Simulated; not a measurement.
Start of a relaxation of Sb2Te3 on Sb2Te3 (facing atoms over hollows or bridges):

```xyz
10
Lattice="4.2414 0.0000 0.0000 -2.1207 3.6732 0.0000 0.0000 0.0000 35.9000" Properties=species:S:1:pos:R:3 pbc="T T T"
Te     0.0000     2.4488     9.0000
Sb     2.1207     1.2244    10.7000
Te     0.0000     0.0000    12.7000
Sb     0.0000     2.4488    14.7000
Te     2.1207     1.2244    16.4000
Te     0.0000     0.0000    19.5000
Sb     2.1207     1.2244    21.2000
Te     0.0000     2.4488    23.2000
Sb     0.0000     0.0000    25.2000
Te     2.1207     1.2244    26.9000
```

The numbers are results of PBE+D3(BJ) (plane waves to 420 eV, PAW), not measurements. Spin–orbit coupling is left out. Its k-point mesh 9×9×1, Fermi–Dirac width 0.01 eV. A dipole correction is on.

Held fixed: the whole cell; free forces relaxed under 0.012 eV/Å.

Question: What does it relax into, and how much energy is released?

Answer: The energy falls by 0.031 eV, and the end has space group P3m1, which the start had and the run cannot lower; the largest move of an atom within the cell is 0.165 Å (Sb2).

```xyz
10
Lattice="4.2414 0.0000 0.0000 -2.1207 3.6732 0.0000 0.0000 0.0000 35.9000" Properties=species:S:1:pos:R:3 pbc="T T T"
Te     0.0000     2.4488     9.1472
Sb     2.1207     1.2244    10.8645
Te     0.0000     0.0000    12.8462
Sb     0.0000     2.4488    14.8275
Te     2.1207     1.2244    16.5543
Te     0.0000     0.0000    19.3435
Sb     2.1207     1.2244    21.0755
Te     0.0000     2.4488    23.0530
Sb     0.0000     0.0000    25.0359
Te     2.1207     1.2244    26.7523
```
